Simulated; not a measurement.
The reference is MoS$_{2}$ in the 2H-MoS2 type structure (space group P6_3/mmc, No. 194; a = 3.109 Å, c = 11.709 Å; layered, stacked along the Cartesian z axis).

Levels (PAW): PBEsol-D3(BJ) (420 eV, scalar-relativistic without spin-orbit coupling); r2SCAN (500 eV, no spin-orbit coupling).

Its gap is 0.52 eV with PBEsol-D3(BJ) and 0.68 eV with r2SCAN.

Modification: cell and atoms relaxed at a pressure of 7 GPa.

With PBEsol-D3(BJ) the gap becomes 0.18 eV.

Problem. If the r2SCAN correction stayed the same, what would the r2SCAN gap be, and what does the r2SCAN run give?

Solution. A rigid correction of +0.16 eV gives 0.34 eV. The r2SCAN run gives 0.33 eV, so the two effects roughly add.

Single points use the geometry relaxed with PBEsol-D3(BJ). Load acts through the strain it causes; cell and atoms are relaxed under it. Stability against distortions was not tested. No other phases were tried under pressure. A zero or small gap of MoS2 under pressure 7 GPa can be the functional's error rather than a property of the material.
